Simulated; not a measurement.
Take PtS₂ in the CdI2 type structure (space group P-3m1, No. 164; a = 3.5523 Å, c = 5.1280 Å; layered, stacked along the Cartesian z axis) as the base.

Structures relaxed with r2SCAN+rVV10/PAW, without spin-orbit coupling.

Base:

Simulated powder pattern, Cu Kα1, λ = 1.54056 Å (kinematic, ideal powder, no thermal factors, no anomalous dispersion; the 10 strongest lines at most, above 2 %, up to 2θ = 90°):

```json
[
 {"2θ (°)": "17.28", "I/Imax (%)": "84", "hkl": "(001)"},
 {"2θ (°)": "29.00", "I/Imax (%)": "48", "hkl": "(100)"},
 {"2θ (°)": "33.95", "I/Imax (%)": "100", "hkl": "(011)"},
 {"2θ (°)": "46.04", "I/Imax (%)": "55", "hkl": "(012)"},
 {"2θ (°)": "51.40", "I/Imax (%)": "26", "hkl": "(110)"},
 {"2θ (°)": "54.64", "I/Imax (%)": "26", "hkl": "(111)"},
 {"2θ (°)": "62.06", "I/Imax (%)": "19", "hkl": "(103)"},
 {"2θ (°)": "63.04", "I/Imax (%)": "17", "hkl": "(201)"},
 {"2θ (°)": "71.46", "I/Imax (%)": "15", "hkl": "(202)"},
 {"2θ (°)": "85.57", "I/Imax (%)": "15", "hkl": "(121)"}
]
```

After one change:

Simulated powder pattern, Cu Kα1, λ = 1.54056 Å (kinematic, ideal powder, no thermal factors, no anomalous dispersion; the 10 strongest lines at most, above 2 %, up to 2θ = 90°):

```
2θ (°)  I/Imax (%)
------  ----------
17.87           76
28.99           48
34.26          100
47.03           52
51.38           26
54.83           25
63.21           17
63.88           17
72.19           15
85.70           16
```

Problem. Which change produced these results?
A. pressure 4.5 GPa
B. pressure −1 GPa
C. pressure 0.9 GPa
D. pressure 9 GPa

Solution. C, pressure 0.9 GPa. Its volume per atom is 18.08 Å³ against 18.68 Å³, and its space group is P-3m1 (No. 164).

The mesh was chosen for an insulator and is coarse for the gapless case. Load acts through the strain it causes; cell and atoms are relaxed under it. Whether these cells are dynamically stable was not tested. No other phases were tried under pressure. All final runs are without spin polarisation.
